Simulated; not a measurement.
For Si (Ia-3, No. 206, 8 atoms in the cell; start COD 9011056; another form than the element's usual one), PBE (plane waves, PAW) gives:

| Item | Value |
|---|---|
| lattice constant a | 6.659 Å |
| cohesive energy | 4.40 eV/atom |

What does r²SCAN (PAW) give for the same quantities?


- lattice constant a: 6.648 Å (decreases by 0.2 %)
- cohesive energy: 4.48 eV/atom (goes up by 0.08 eV/atom)

Changes are worked out from the printed values.

Unless a cell is named, each level is at its own relaxed cell (PBE 18.45, r²SCAN 18.36 Å³/atom).

Caveats: the relaxation could not lower the start's symmetry, so the cell can be a saddle point above a distorted one (PBE, r²SCAN). The program's density-functional and Hartree–Fock values are scalar-relativistic unless marked +SOC, with PAW data made under PBE.
